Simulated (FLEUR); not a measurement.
A self-consistent single point of TiZn (Pm-3m, 2 atoms in the cell) with FLEUR.

Method of the run: PBEsol, all-electron FLAPW (FLEUR), scalar-relativistic valence run with FLEUR.

```yaml
crystal:
  lattice:
    - [3.12375, 0.00000, 0.00000]
    - [0.00000, 3.12375, 0.00000]
    - [0.00000, 0.00000, 3.12375]
  atoms:
    - { symbol: Ti, position: [0.50000, 0.50000, 0.50000] }
    - { symbol: Zn, position: [0.00000, 0.00000, 0.00000] }
```

Reference input (self-consistent single point, DFT, PBEsol, all-electron FLAPW (FLEUR), scalar-relativistic valence): Kmax = 4.3 1/bohr; GmaxXC = 15 1/bohr; xcFunctional = PBEs; jspins = 1; l_soc = F; mode = hist; fermiSmearingEnergy = 0.00367493 Htr; mesh (inpgen div1-3) = 7 7 7; inpgen gamma flag = false; Gmax = 15 1/bohr; numbands = 0; maxIterBroyd = 15. This run's input differs from it in these lines:

```diff
@@ -15,3 +15,3 @@
 &exco xctyp='PBEs' /
-&kpt div1=7 div2=7 div3=7 /
+&kpt div1=5 div2=5 div3=5 /
 &end /
```

Log, with long lists cut:

```
 Iteration:     1   Distance:      15.24810584 me/bohr^3
 Iteration:     2   Distance:      11.87637341 me/bohr^3
 Iteration:     3   Distance:       5.34263891 me/bohr^3
 Iteration:     4   Distance:       5.26490792 me/bohr^3
 Iteration:     5   Distance:       3.17842611 me/bohr^3
   [... 6 lines left out ...]
 Iteration:    12   Distance:       0.00095619 me/bohr^3
 Iteration:    13   Distance:       0.00020947 me/bohr^3
 Iteration:    14   Distance:       0.00004476 me/bohr^3
 Iteration:    15   Distance:       0.00000198 me/bohr^3
 Run finished successfully
 Stop message:
   Structural relaxation: Done

[file out, last iteration]
             iter=     16
[...]
          total density-effective poten   -4.2097663599E+03
          total charge density-energy d   -1.1147230932E+02
 Updated energy parameters for spin:           1
[...]
 fermi energy and band-weighting factors:
    0.545965    0.545965    0.660932

[...]
FERMIE:
          first approx. to ef    (T=0)  :   0.326836 htr   (energy of the highest occ. eigenvalue)
          number of occ. states  (T=0)  :        120
          first approx. to seigv (T=0)  :  -6.569618 htr
          sum of weights of occ. states :  12.000000
          sum of semicore charge        :   0.000000 e
FERHIS:  Fermi-Energy by histogram:
          bandgap                     :   0.019490 htr
   [... lines left out ...]
          charge neutrality (T=0)     :   0.000000    (zero if the highest occ. eigenvalue is "entirely" occupied)
     EF_NEWTON:  Adjust Fermi-Energy by Newton-Method.
 Direct bandgap for spin            1 :    2.1810340365856773E-002  Htr
 ---->    free energy=                     -2647.6115025421 htr
   [... lines left out ...]
      extrapolation for T->0
 ---->    total electron energy=           -2647.6109783457 htr
 ***** TOTAL FORCES ON ATOMS *****
 TOTAL FORCE FOR ATOM TYPE=  1  X=  2.952   Y=  2.952   Z=  2.952
                       FX_TOT= 0.000000 FY_TOT= 0.000000 FZ_TOT= 0.000000
 TOTAL FORCE FOR ATOM TYPE=  2  X=  0.000   Y=  0.000   Z=  0.000
                       FX_TOT= 0.000000 FY_TOT= 0.000000 FZ_TOT= 0.000000
 Structural relaxation: Done
```

The run converged in 15 iterations. FLEUR gives forces in its relaxation mode, with a further iteration, so its stop message speaks of a relaxation. Against the reference run the free energy goes up by 1.9 meV/atom and the spacing between the highest occupied and lowest empty level on the mesh, which the log calls a band gap, goes from 0.344 to 0.530 eV.

The starting cell comes from a database of computed structures (which also holds hypothetical and non-ambient phases and stackings), without a prior relaxation at this level. Values depend on the basis (sphere radii, cutoffs, local orbitals), which need not be converged. TiZn is a metal: the apparent gap is an artefact of the coarse k-meshes, which miss the places where bands cross the Fermi level.
